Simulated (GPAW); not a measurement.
# A self-consistent single point of MnAs (P6_3/mmc, 4 atoms in the cell) with GPAW

Method: PBE, GPAW PAW datasets PBE (gpaw-data 1.0.1) (plane waves; GPAW 25.7.0).

The input file:

```python
from ase import Atoms
from ase.units import GPa
from gpaw import GPAW, PW, FermiDirac

atoms = Atoms(['Mn', 'Mn', 'As', 'As'],
              cell=[[3.707382, 0.000000, 0.000000],
                    [-1.853691, 3.210687, 0.000000],
                    [0.000000, 0.000000, 5.655066]],
              scaled_positions=[[0.000000, 0.000000, 0.000000],
                                [0.000000, 0.000000, 0.500000],
                                [0.666667, 0.333333, 0.750000],
                                [0.333333, 0.666667, 0.250000]],
              pbc=True)

atoms.set_initial_magnetic_moments([4.0, 4.0, 0.0, 0.0])

calc = GPAW(spinpol=True,
            mode=PW(850),
            xc='PBE',
            kpts={'size': (7, 7, 4), 'gamma': True},
            occupations=FermiDirac(0.1),
            nbands=-8,
            convergence={'density': 1e-05},
            symmetry={'symmorphic': False, 'tolerance': 0.0005},
            maxiter=100)

atoms.calc = calc

energy = atoms.get_potential_energy()
print('Energy (eV):', round(energy, 6))
forces = atoms.get_forces()
print('Forces (eV/Ang):')
print(forces.round(5))
stress = atoms.get_stress()
print('Stress (GPa, Voigt):', (stress / GPa).round(4))
```

Output, abridged:

```
Input parameters:
  convergence: {density: 1e-05}
  kpts: {gamma: True,
         size: (7, 7, 4)}
  maxiter: 100
  mode: {ecut: 850.0,
         name: pw}
  nbands: -8
  occupations: {fixmagmom: False,
                name: fermi-dirac,
                width: 0.1}
  spinpol: True
  symmetry: {symmorphic: False,
             tolerance: 0.0005}
  xc: PBE

species:
  Mn:
    name: Manganese
    Z: 25.0
    valence: 15
    core: 10
    charge: 0.0
    file: Mn.PBE.gz

    # Using partial waves for Mn as LCAO basis

  As:
    name: Arsenic
    Z: 33.0
    valence: 5
    core: 28
    charge: 0.0
    file: As.PBE.gz

    # Using partial waves for As as LCAO basis

Reference energy: -186034.123346  # eV

Spin-polarized calculation.
Initial magnetic moment: 8.000000

Convergence criteria:
 Maximum [total energy] change in last 3 cyles: 0.0005 eV / valence electron
 Maximum integral of absolute [dens]ity change: 1e-05 electrons / valence electron
 Maximum integral of absolute [eigenst]ate change: 4e-08 eV^2 / valence electron
 Maximum number of scf [iter]ations: 100

Symmetries present (total): 24
Symmetries with fractional translations: 12
196 k-points: 7 x 7 x 4 Monkhorst-Pack grid + [0.000000,0.000000,1/8]
24 k-points in the irreducible part of the Brillouin zone
       k-points in crystal coordinates                weights
   0:     0.00000000    0.00000000    0.00000000          1/196
   1:     0.00000000    0.00000000    0.25000000          2/196
   2:     0.00000000    0.00000000    0.50000000          1/196
   [... 7 lines left out ...]
          ...
  23:     0.42857143    0.42857143    0.50000000          6/196

Wave functions: Plane wave expansion
  Cutoff energy: 850.000 eV
  Number of coefficients (min, max): 3772, 3810
  Pulay-stress correction: 0.000000 eV/Ang^3 (de/decut=0.000000)

Occupation numbers: Fermi-Dirac:
  width: 0.1000  # eV

Eigensolver

Densities:
  Coarse grid: 25*25*40 grid
  Fine grid: 50*50*80 grid
  Total Charge: 0.000000

Density mixing:
  Method: difference
  Backend: pulay
  Linear mixing parameter: 0.05
  old densities: 5
  Damping of long wavelength oscillations: 50

Hamiltonian:
  XC and Coulomb potentials evaluated on a 50*50*80 grid
  External potential:
    NoExternalPotential

XC parameters: PBE with 2 nearest neighbor stencil

Number of atoms: 4
Number of atomic orbitals: 34
Number of bands in calculation: 32
Number of valence electrons: 40
Bands to converge: occupied

Density initialized from atomic densities
  32 bands from LCAO basis set

Atomic positions and initial magnetic moments

Positions:
   0 Mn     0.000000    0.000000    0.000000    ( 0.0000,  0.0000,  4.0000)
   1 Mn     0.000000    0.000000    2.827533    ( 0.0000,  0.0000,  4.0000)
   2 As     1.853693    1.070228    4.241300    ( 0.0000,  0.0000,  0.0000)
   3 As    -0.000002    2.140459    1.413766    ( 0.0000,  0.0000,  0.0000)

Unit cell:
           periodic     x           y           z      points  spacing
  1. axis:    yes    3.707382    0.000000    0.000000    25     0.1284
  2. axis:    yes   -1.853691    3.210687    0.000000    25     0.1284
  3. axis:    yes    0.000000    0.000000    5.655066    40     0.1414

  Lengths:   3.707382   3.707382   5.655066
  Angles:   90.000000  90.000000 120.000000

Effective grid spacing dv^(1/3) = 0.1391

     iter     time        total  log10-change:  magmom
                         energy   eigst   dens
iter:   1 --:--:--   -29.479958                   +8.0112
iter:   2 --:--:--   -29.624376   -0.66  -1.43    +6.8404
iter:   3 --:--:--   -29.647206   -1.22  -1.47    +6.0357
iter:   4 --:--:--   -29.575637   -2.02  -1.61    +6.1873
iter:   5 --:--:--   -29.564686   -2.14  -1.62    +6.0910
iter:   6 --:--:--   -29.576694c  -3.04  -2.40    +6.0985
iter:   7 --:--:--   -29.574086c  -2.59  -2.19    +6.0945
iter:   8 --:--:--   -29.562830c  -3.40  -2.28    +6.0867
iter:   9 --:--:--   -29.562671c  -4.25  -2.88    +6.0868
iter:  10 --:--:--   -29.562154c  -4.74  -3.00    +6.0805
iter:  11 --:--:--   -29.562288c  -5.90  -3.81    +6.1009
iter:  12 --:--:--   -29.562384c  -6.15  -3.98    +6.1179
iter:  13 --:--:--   -29.562401c  -7.20  -4.14    +6.1193
iter:  14 --:--:--   -29.562426c  -7.55c -4.16    +6.1211
iter:  15 --:--:--   -29.562426c  -7.55c -4.15    +6.1212
iter:  16 --:--:--   -29.562424c  -7.15  -4.25    +6.1211
iter:  17 --:--:--   -29.562426c  -7.82c -4.34    +6.1211
iter:  18 --:--:--   -29.562426c  -9.00c -4.92    +6.1211
iter:  19 --:--:--   -29.562426c  -9.11c -4.93    +6.1211
iter:  20 --:--:--   -29.562426c -10.45c -4.96    +6.1211
iter:  21 --:--:--   -29.562427c  -9.31c -5.00c   +6.1211

Converged after 21 iterations.

Dipole moment: (0.000000, -0.000000, 0.000000) |e|*Ang

Total magnetic moment: (0.000000, 0.000000, 6.121118)
Local magnetic moments:
   0 Mn ( 0.000000,  0.000000,  3.063322)
   1 Mn ( 0.000000,  0.000000,  3.063322)
   2 As ( 0.000000,  0.000000, -0.099767)
   3 As ( 0.000000,  0.000000, -0.099767)

Energy contributions relative to reference atoms: (reference = -186034.123346)

Kinetic:        +26.514244
Potential:      -23.503706
External:        +0.000000
XC:             -32.856632
Entropy (-ST):   -0.086748
Local:           +0.327041
SIC:             +0.000000
--------------------------
Free energy:    -29.605800
Extrapolated:   -29.562427

Spin contamination: 0.366854 electrons
Showing only first 2 kpts
                      Up                     Down
 Kpt  Band  Eigenvalues  Occupancy  Eigenvalues  Occupancy
  0    18      6.21807    1.00000      8.44314    0.00844
  0    19      6.21859    1.00000      8.44316    0.00843
  0    20      7.62576    0.96792      9.27624    0.00000
  0    21      8.49840    0.00487      9.27828    0.00000

  1    18      5.88967    1.00000      8.51552    0.00411
  1    19      5.89012    1.00000      8.80295    0.00023
  1    20      7.28359    0.99892      8.80414    0.00023
  1    21      8.20779    0.08217      9.75379    0.00000

Fermi level: 7.96646

No gap
No difference between direct/indirect transitions
Energy (eV): -29.562427

Forces in eV/Ang:
  0 Mn    0.00000    0.00000    0.00000
  1 Mn    0.00000    0.00000    0.00000
  2 As    0.00000    0.00000    0.00000
  3 As    0.00000   -0.00000    0.00000

Stress tensor:
     0.015865    -0.000000     0.000000
    -0.000000     0.015865     0.000000
     0.000000     0.000000     0.027463
Stress (GPa, Voigt): [ 2.5418  2.5418  4.4001  0.      0.     -0.    ]
```

The run converged in 21 iterations. GPAW prints stress with tension positive.

The starting cell comes from a database of computed structures (which also holds hypothetical and non-ambient phases and stackings), without a prior relaxation at this level. Its lattice was rescaled by a random factor within 2.5 % of one. The magnetic order is the one reached from the typed start; others were not searched systematically. With a pressure of about -3 GPa the cell is away from its equilibrium volume at this level.

Cost on one core of a shared machine: roughly 2 min.
